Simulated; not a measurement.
O on the 1x1 (110) surface of bcc Mo, one in a 1x1 cell, energies for each (7.1 Å²). Energies are against ½ O2(g), without zero-point or thermal terms; each row is named by its start, whose symmetry was kept in relaxation, so O could not slide off a top or bridge site even where that is no minimum.

All values below come from PBE (plane waves to 420 eV, PAW).

**Question.** Which site binds most strongly?
(A) bridge Mo-Mo (span 3.2 Å)
(B) bridge Mo-Mo (span 2.7 Å)
(C) hollow Mo-Mo-Mo
(D) top Mo

**Answer.** C, hollow Mo-Mo-Mo. Adsorption energies: hollow Mo-Mo-Mo -3.71 eV; bridge Mo-Mo (span 3.2 Å) -3.01 eV; bridge Mo-Mo (span 2.7 Å) -2.75 eV; top Mo -2.26 eV.
